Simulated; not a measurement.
Se under a change: pressure 30 GPa

The reference is Se (space group P3_121, No. 152; a = 4.5345 Å, c = 5.0415 Å; made of chains).

Modification: cell and atoms relaxed at a pressure of 30 GPa.

Method: PBE, PAW, 420 eV (no SOC). k-mesh 8×8×7 (Γ-centred); smearing 0.05 eV (Fermi–Dirac).

| quantity | base | changed | shift |
|---|---|---|---|
| volume per atom | 29.92 Å³ | 17.22 Å³ | -12.70 Å³ |
| density | 4.38 g/cm³ | 7.61 g/cm³ | +3.23 g/cm³ |
| c/a ratio | 1.112 | 1.566 | +0.454 |
| enthalpy H = E + PV relative to the base's energy | – | +3.82 eV/atom | – |
| band gap | 1.04 eV | zero | – |

A case with no gap was solved on a k-mesh chosen for an insulator, which is coarse for it. At 30 GPa the axis ratio lies over 15 % from the base's, so the cell there is far from its zero-pressure form. Load acts through the strain it causes; cell and atoms are relaxed under it. No phonon test of stability was made. No other phases were tried under pressure, though real selenium has left the trigonal chain structure by 30 GPa, so the compressed cell is hypothetical. No dispersion term is included, though the crystal is made of layers, chains or molecules, so its spacings can come out too wide.
